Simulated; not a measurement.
## Effect of uniaxial strain ε_xx = +1.02 % on Mg₂FeH₆

The reference is Mg₂FeH₆ (space group Fm-3m, No. 225; a = 6.3440 Å). Axes: x, y, z lie along the cube axes.

One thing is altered: uniaxial strain ε_xx = +1.02 %, all other strain components held at zero; the atoms relax in the strained cell.

Calculations: PBEsol, scalar-relativistic without spin-orbit coupling. Γ-centred 9×9×9 mesh, Fermi–Dirac width 0.05 eV.

- Volume per atom = 7.16 Å³ (base 7.09 Å³)
- Shortest interatomic distance = 1.552 Å (base 1.550 Å)
- Energy relative to the base (free energy F) = +0.4 meV/atom
- Pressure = -0.83 GPa (base 0.01 GPa)
- Band gap = 1.77 eV (base 1.80 eV)
- Gap character = direct at X
- Electron mass (principal values) = 0.63, 0.65, 2.7 mₑ (base 0.64, 0.64, 2.9 mₑ)
- Largest internal atomic displacement = 0.014 Å
- Stress (xx, yy, zz, yz, xz, xy; compression positive) = (-1.72, -0.39, -0.39, 0.00, 0.00, 0.00) GPa

Effective masses come from finite differences of ±0.01 Å⁻¹. No symmetry-breaking start was tried, so stability is untested. In one run the seeded moments were lost during the SCF. No spin polarisation for Mg2FeH6. Labels are those of the standard path for the cell's own space group.
